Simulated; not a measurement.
wurtzite InN, (0001) cell, strained to GaN (held in plane at the lattice of GaN): strain -10.13 and -10.13 % in plane, +7.15 % along the normal after relaxing.

```
CELL_PARAMETERS angstrom
      3.21814     0.00000     0.00000
     -1.60907     2.78699     0.00000
      0.00000     0.00000     6.20144
ATOMIC_POSITIONS crystal
  In 0.33333 0.66667 0.01708
  N  0.33333 0.66667 0.35892
  In 0.66667 0.33333 0.51708
  N  0.66667 0.33333 0.85892
```

Methods: PBE (plane waves to 420 eV, PAW); PBE with spin-orbit coupling (plane waves to 420 eV, PAW). Geometries and values that name no level are of the first. Values not marked SOC have no spin–orbit coupling; PBE gaps are too small against experiment. Its k-point mesh 12×12×5, Fermi–Dirac width 0.01 eV.

All levels ran on one geometry.

| level | mesh | gap (eV) | valence edge over the mean potential (eV) | conduction edge (eV) |
|---|---|---|---|---|
| PBE | 12×12×5 | under 0.05 | – | – |
| PBE+SOC | 12×12×5 | under 0.05 | – | – |
